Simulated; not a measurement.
# Competing hops of interstitial H in 4H silicon carbide with all lengths changed by -1 %, charge state +1

Defect: interstitial H in 4H silicon carbide with all lengths changed by -1 %, charge state +1. Calculation: PBE, PAW (plane waves to 420 eV).

Settings: 72 host sites, the strained lattice (strain from the relaxed PBE one, atoms relaxed), a 2×2×2 k-point mesh shifted by half a step along c, smearing 0.01 eV, spin-restricted, no image-charge correction. Static, classical nuclei. The charge state is imposed; whether it is stable for some Fermi level was not computed. Sites that were not tried may lie lower.

```json
[
 {"Route": "a direct jump of one H atom", "Start site over the lowest site run (eV)": "0.02", "Hop (Å)": "1.83", "Forward barrier (eV)": "0.16", "Backward barrier (eV)": "0.18", "Neighbours at the start": "C at 1.12, C at 2.17; Si at 1.93, Si at 1.96, Si at 1.99 Å", "Neighbours at the saddle": "C at 1.11; Si at 1.71, Si at 1.73 Å", "Saddle order": "not checked, on a symmetry element"},
 {"Route": "a direct jump of one H atom", "Start site over the lowest site run (eV)": "0.00", "Hop (Å)": "1.06", "Forward barrier (eV)": "0.49", "Backward barrier (eV)": "0.49", "Neighbours at the start": "C at 1.12, 2 C at 2.16; 2 Si at 1.91, Si at 2.09 Å", "Neighbours at the saddle": "2 C at 1.48; Si at 1.65 Å", "Saddle order": "not checked, on a symmetry element"}
]
```

Paths come from CI-NEB runs. Of the routes that converged and passed our checks, the lowest saddle point lies 0.18 eV above the lowest of the sites run (a direct jump of one H atom); other sites, such as split forms, and other routes may lie lower. A band can be held on a symmetry element, so unchecked saddle points there may be too high. A further band (a direct jump of one H atom, 2.40 Å) gave 0.46 eV forward on its own sampling, 0.46 eV above the lowest site run, but a shoulder points to a second hump between its images, so it is not taken as a result.

The whole set of runs took very roughly 2.2 core-hours.
